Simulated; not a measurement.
Starting geometry of a relaxation of a model of amorphous B32N32Cu, as a machine-learned potential (CHGNet) left it. It is a model cell: composition and starting density were chosen by hand, and all elements were melted together.

```yaml
crystal:
  lattice:
    - [8.75132, 0.00000, 0.00000]
    - [0.00000, 8.75132, 0.00000]
    - [0.00000, 0.00000, 8.75132]
  atoms:
    - { symbol: B, position: [0.03660, 0.81773, 0.03537] }
    - { symbol: B, position: [0.42992, 0.50468, 0.56739] }
    - { symbol: B, position: [0.74716, 0.55443, 0.93492] }
    - { symbol: B, position: [0.32566, 0.90587, 0.78284] }
    - { symbol: B, position: [0.24112, 0.37463, 0.87355] }
    - { symbol: B, position: [0.65066, 0.21044, 0.38466] }
    - { symbol: B, position: [0.93911, 0.16866, 0.47064] }
    - { symbol: B, position: [0.93186, 0.93084, 0.26651] }
    - { symbol: B, position: [0.74292, 0.43339, 0.17592] }
    - { symbol: B, position: [0.20211, 0.30502, 0.49281] }
    - { symbol: B, position: [0.95141, 0.68501, 0.76864] }
    - { symbol: B, position: [0.07414, 0.18102, 0.24222] }
    - { symbol: B, position: [0.00542, 0.27574, 0.72558] }
    - { symbol: B, position: [0.11695, 0.77102, 0.30253] }
    - { symbol: B, position: [0.72350, 0.17964, 0.85550] }
    - { symbol: B, position: [0.20853, 0.66359, 0.84527] }
    - { symbol: B, position: [0.55543, 0.63574, 0.12832] }
    - { symbol: B, position: [0.37688, 0.69170, 0.34541] }
    - { symbol: B, position: [0.88174, 0.08705, 0.06201] }
    - { symbol: B, position: [0.17459, 0.74032, 0.58047] }
    - { symbol: B, position: [0.38061, 0.17647, 0.28561] }
    - { symbol: B, position: [0.69220, 0.60470, 0.66608] }
    - { symbol: B, position: [0.36435, 0.10028, 0.99267] }
    - { symbol: B, position: [0.63790, 0.60732, 0.39287] }
    - { symbol: B, position: [0.46397, 0.05563, 0.54410] }
    - { symbol: B, position: [0.97150, 0.34843, 0.99486] }
    - { symbol: B, position: [0.61095, 0.18203, 0.12231] }
    - { symbol: B, position: [0.43326, 0.17055, 0.75881] }
    - { symbol: B, position: [0.47520, 0.55190, 0.85086] }
    - { symbol: B, position: [0.73592, 0.19554, 0.65634] }
    - { symbol: B, position: [0.31655, 0.82226, 0.08931] }
    - { symbol: B, position: [0.90100, 0.71192, 0.48745] }
    - { symbol: N, position: [0.95252, 0.78347, 0.34417] }
    - { symbol: N, position: [0.67818, 0.28244, 0.23863] }
    - { symbol: N, position: [0.76831, 0.18714, 0.49873] }
    - { symbol: N, position: [0.49373, 0.14523, 0.41459] }
    - { symbol: N, position: [0.47696, 0.60031, 0.43246] }
    - { symbol: N, position: [0.22297, 0.24219, 0.31700] }
    - { symbol: N, position: [0.37760, 0.02834, 0.67434] }
    - { symbol: N, position: [0.59705, 0.18743, 0.74339] }
    - { symbol: N, position: [0.99771, 0.21199, 0.09501] }
    - { symbol: N, position: [0.26915, 0.76603, 0.72003] }
    - { symbol: N, position: [0.07301, 0.36022, 0.85390] }
    - { symbol: N, position: [0.05209, 0.71806, 0.90125] }
    - { symbol: N, position: [0.31295, 0.39522, 0.56090] }
    - { symbol: N, position: [0.30615, 0.52879, 0.88645] }
    - { symbol: N, position: [0.05213, 0.25101, 0.56401] }
    - { symbol: N, position: [0.58408, 0.58515, 0.97332] }
    - { symbol: N, position: [0.72032, 0.12488, 0.00666] }
    - { symbol: N, position: [0.42805, 0.73278, 0.18322] }
    - { symbol: N, position: [0.91509, 0.92685, 0.09683] }
    - { symbol: N, position: [0.01094, 0.70728, 0.61313] }
    - { symbol: N, position: [0.53774, 0.54217, 0.69853] }
    - { symbol: N, position: [0.98703, 0.07653, 0.33892] }
    - { symbol: N, position: [0.44677, 0.14032, 0.13614] }
    - { symbol: N, position: [0.33968, 0.23101, 0.88070] }
    - { symbol: N, position: [0.16111, 0.80431, 0.14510] }
    - { symbol: N, position: [0.85853, 0.21003, 0.76604] }
    - { symbol: N, position: [0.67148, 0.57642, 0.23330] }
    - { symbol: N, position: [0.22995, 0.74147, 0.41717] }
    - { symbol: N, position: [0.74824, 0.64341, 0.51161] }
    - { symbol: N, position: [0.83311, 0.44578, 0.03472] }
    - { symbol: N, position: [0.34149, 0.93653, 0.95127] }
    - { symbol: N, position: [0.80111, 0.62037, 0.79215] }
    - { symbol: Cu, position: [0.25655, 0.42849, 0.19765] }
```

The numbers are results of PBE, scalar-relativistic without spin-orbit coupling (plane waves to 420 eV, PAW), not measurements. Sampling: one k-point at (1/4, 1/4, 1/4); Fermi-Dirac width 0.02 eV; collinear spin, started from a total moment of 1 μB (at the end a net moment of 1.0 μB). The cell is held.

Cut-offs for bonds: B-B 1.97 Å, B-N 1.80 Å, B-Cu 2.38 Å, N-N 1.70 Å, N-Cu 2.44 Å, Cu-Cu 2.90 Å. Two cations that share two anions don't count as bonded, nor two that share one unless they lie closer than B-B 1.80 Å, B-Cu 2.31 Å, Cu-Cu 2.82 Å.

Q: What does the relaxation do?

A: The energy falls by 20 meV/atom in 11 steps, and the largest force component goes from 1.91 to 0.016 eV/Å. The calculation finished and met its thresholds. Stress components of up to 8.7 GPa stay. Mean coordination at one set of cut-offs (metal atoms count anions alone where O, N, F or Cl are present): B 2.97 to 3.00, N 3.00 to 3.00, Cu 1.00 to 1.00. A later run seeded with moments kept them.

Q: Which 6 atoms move most, and how (Å, apart from the cell's own change and a common shift)?

A: 
```
atom     dx     dy     dz
----  -----  -----  -----
Cu65  -0.68   0.08  -0.20
B25   -0.28   0.18  -0.09
N40    0.00   0.23   0.08
B26    0.14   0.09   0.14
N45    0.02  -0.10   0.14
B15   -0.02   0.11   0.09
```
